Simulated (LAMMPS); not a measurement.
Pressure dependence of Mo (bcc) at 1740 K, from the crystal.

Level of theory: classical MD, pair style meam, file library.meam (library.meam-Mo) (LAMMPS).

```csv
P (GPa),state,volume,coordination number
0,crystal; no diffusion seen in 30 ps,16.388 ± 0.001 Å³/atom,14.0 (counted to 3.86 Å)
2,crystal; no diffusion seen in 30 ps,16.2277 ± 0.0009 Å³/atom,14.0 (counted to 3.86 Å)
5,crystal; no diffusion seen in 30 ps,16.004 ± 0.001 Å³/atom,14.0 (counted to 3.82 Å)
```

Caution: the potential MEAM library.meam-Mo is a first-neighbour MEAM set with a 4 Å cutoff, used here without a parameter file and away from the static properties it was fitted to.

Caution: a run this short can hold a crystal over, or a liquid under, the potential's own melting point, which these runs don't give.

Estimate the isothermal bulk modulus at zero pressure. A parabola P(ln V) through the three points gives −dP/d ln V = 200 GPa at zero pressure.

States go by the mean squared displacement: a species diffuses where it passes 1.5 Å², still rises and gives D over 1e-6 cm²/s; a crystal has left its structure where atoms lie 0.35 Å off their sites on average or a cubic box changes its shape by 3 %, or the axial ratios of another lie 8 % off the starting cell's, which the potential's own relaxation can also do.

The ± values are statistical; the model's systematic error is not in them.
